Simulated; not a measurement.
**A computed series for Cs2O2: pressure series**

The parent structure is Cs2O2 (space group Immm, No. 71; a cell from a computed database, its experimental status unchecked; with O–O pairs, as in a peroxide).

```
CELL_PARAMETERS angstrom
     -2.18884     3.29334     3.82165
      2.18884    -3.29334     3.82165
      2.18884     3.29334    -3.82165
ATOMIC_POSITIONS crystal
  Cs 0.25711 0.25711 0.00000
  Cs 0.74289 0.74289 0.00000
  O  0.61449 0.00000 0.61449
  O  0.38551 0.00000 0.38551
```

Cell and atoms are relaxed at each pressure.

The values are results of an electronic-structure code, PBE, PAW, cutoff 420 eV, without spin-orbit coupling, earlier PAW set, not measurements.

Two rows of this table had their results exchanged by mistake.

| pressure | volume per atom (Å³) | shortest distance (Å) | band gap |
|---|---|---|---|
| pressure −1 GPa | 29.55 | 1.512 | 1.53 eV |
| pressure 0.3 GPa | 21.19 | 1.485 | 2.02 eV |
| pressure 0.7 GPa | 26.66 | 1.506 | 1.74 eV |
| pressure 1.5 GPa | 25.83 | 1.503 | 1.80 eV |
| pressure 3 GPa | 24.62 | 1.499 | 1.90 eV |
| pressure 5 GPa | 23.38 | 1.495 | 1.99 eV |
| pressure 7.5 GPa | 22.17 | 1.489 | 2.05 eV |
| pressure 10 GPa | 27.14 | 1.507 | 1.70 eV |

Problem. Which two?

Solution. The rows for pressure 0.3 GPa and pressure 10 GPa: the volume has to fall steadily with pressure, so 27.14 Å³ belongs to pressure 0.3 GPa and 21.19 Å³ to pressure 10 GPa.

Load acts through the strain it causes; cell and atoms are relaxed under it. No phonon test of stability was made. Competing high-pressure phases were not computed.
